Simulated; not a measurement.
The parent structure is Cu in the fcc (Cu type) structure (space group Fm-3m, No. 225; a = 3.577 Å; relaxed with 0.1 eV smearing).

Structures relaxed with r2SCAN, no SOC.

Base:

Simulated powder pattern, Cu Kα1, λ = 1.54056 Å (kinematic, ideal powder, no thermal factors, no anomalous dispersion; the 10 strongest lines at most, above 2 %, up to 2θ = 90°):

| 2θ (°) | I/Imax (%) | hkl |
|---|---|---|
| 43.80 | 100 | (111) |
| 51.03 | 47 | (200) |
| 75.05 | 26 | (220) |

The change: an isotropic linear strain of −4.65 %, atoms relaxed at fixed cell.

**Question.** How do the reflections move or split?

**Answer.** 
Simulated powder pattern, Cu Kα1, λ = 1.54056 Å (kinematic, ideal powder, no thermal factors, no anomalous dispersion; the 10 strongest lines at most, above 2 %, up to 2θ = 90°):

```csv
2θ (°),d (Å),I/Imax (%),hkl
46.06,1.969,100,(111)
53.71,1.705,46,(200)
79.41,1.206,26,(220)
```

The indices refer to the base's conventional cell; one index is shown for lines that coincide.

Whether these cells are dynamically stable was not tested. All final runs are without spin polarisation.
